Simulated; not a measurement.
## PbTe under a change: biaxial strain −1.25 %, plane normal [111], relaxed out of plane

The reference is PbTe in the rock salt structure (space group Fm-3m, No. 225; a = 6.569 Å). Axes: x, y, z lie along the cube axes.

Perturbation: compressive biaxial strain of 1.25 % in the plane normal to [111], as in epitaxy on a mismatched substrate; the out-of-plane cell vector and the atoms relax.

Method: PBE (plane waves to 420 eV, PAW, spin-orbit coupling left out). Settings: 9×9×9 k-points, 0.05 eV Fermi–Dirac smearing.

The volume per atom shrinks by 0.445 Å³, from 35.44 Å³ to 35.00 Å³ and the space group changes from Fm-3m (No. 225) to R-3m (No. 166). The energy goes up by 2.0 meV/atom and the pressure (mean of the normal stresses, compression positive) goes up by 4.95 kbar to 4.9 kbar. The band gap decreases by 0.18 eV (0.83 eV → 0.65 eV) and the gap character is indirect, T → L. The smallest direct gap drops by 0.05 eV (0.83 eV → 0.78 eV) and the hole mass changes from 0.49 mₑ along k, 0.092 mₑ across (at L) to 0.41 mₑ along k, 0.086 mₑ across (at L). The out-of-plane strain is +1.26 % and the ratio −ε⊥/ε∥ amounts to 1.01.

With Pb and Te present, leaving out spin-orbit coupling can change the band edges. Masses are band curvatures over ±0.01 Å⁻¹ around the edge. Along k means along the line from Γ to the band edge. Whether these cells are dynamically stable was not tested. k-point labels follow each cell's own Brillouin zone.

The program is an electronic-structure code.
